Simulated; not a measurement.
For ReB2 (P6₃/mmc, No. 194), PBE-D3(BJ) (PAW) gives:

- lattice constant a: 2.887 Å
- lattice parameter c: 7.462 Å

Task: What does r²SCAN+rVV10 (plane waves, PAW) give for the same quantities?

Result: 
- lattice constant a: 2.897 Å (grows by 0.3 %)
- lattice parameter c: 7.458 Å (falls by 0.1 %)

Changes are worked out from the printed values.

Unless a cell is named, each level is at its own relaxed cell (PBE-D3(BJ) 8.98, r²SCAN+rVV10 9.03 Å³/atom).

Levels without +SOC leave out spin–orbit coupling, which shifts energies and cells of such heavy elements.

The program's density-functional and Hartree–Fock values are scalar-relativistic unless marked +SOC, with PAW data made under PBE.
